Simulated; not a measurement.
Base system: PbTe in the rock salt structure (space group Fm-3m, No. 225; a = 6.534 Å). Axes: x, y, z lie along the cube axes.

Level of theory: plane-wave PAW DFT at the r2SCAN level (unnamed code 500 eV), no SOC.

Base values:

The electron mass is 0.34 mₑ along k, 0.12 mₑ across (at L) and the band gap is 1.09 eV.

Now apply this change: tensile biaxial strain of 2.08 % in the plane normal to [111], as in epitaxy on a mismatched substrate; the out-of-plane cell vector and the atoms relax.

Q: Estimate the effect on the electron mass.

A: The electron mass goes from 0.34 mₑ along k, 0.12 mₑ across (at L) to 0.38 mₑ along k, 0.12 mₑ across (at the L point along the strain normal [111], called T in the strained rhombohedral cell).

Q: How does this affect the band gap?

A: The band gap decreases by 0.234 eV (1.09 eV → 0.85 eV) and turns from direct to indirect: strain splits the L points, and the valence band edge lies at those not along the normal.

Q: How does this affect the energy relative to the base?

A: The energy goes up by 5.6 meV/atom.

With Pb and Te present, leaving out spin-orbit coupling can change the band edges. Masses are band curvatures over ±0.01 Å⁻¹ around the edge. Along k means along the line from Γ to the band edge. Stability against distortions was not tested.
